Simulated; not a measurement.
## Si on the 1x1 (101) surface of tetragonal HfO2 (a metastable polymorph) (cut with top plane O), one in a 2x1 cell, started at the site 'over O at depth 1.5 Å'

Host crystal: tetragonal HfO2, with a band gap (PBE, scalar-relativistic without spin-orbit coupling).

The numbers are results of PBE (plane waves to 420 eV, PAW), not measurements.

Slab: 37 atoms, 7.6 Å thick at the start under the adsorbate (thin: gaps and levels are the slab's own); k 3x3x1, smearing 0.01 eV, dipole-corrected; 16 atoms held, the rest relaxed; start symmetry kept, larger cells not searched; spin-polarised, ending with about 2.0 μB a cell; orders that need a larger cell were not tried, no spin-orbit, no U, no dispersion correction. At the end it is bonded to 2 Hf + O. In PBE it is, or lies within 0.03 eV of, the lowest of the starts that converged.

The energy of the end state, in which the adsorbate broke or entered a bond of the host, against bulk silicon (per atom, not a free atom) is 1.84 eV and the change of the step from the bottom to the top vacuum level, against the clean slab is 0.54 eV. The energy released by relaxation is 2.32 eV and the height of the binding atom over the mean of the host atoms within 0.3 Å of the top one comes out as 0.434 Å. The magnetic moment of the cell comes out as 2.00 μB, the largest move of a host atom is 1.41 Å and the caution comes out as the host itself rearranges in this cell, so the energy holds part of a reconstruction. The note is in the relaxation the adsorbate left its starting site by 1.6 Å.

A negative adsorption energy means that the adsorbate is more stable on the surface than in its reference.
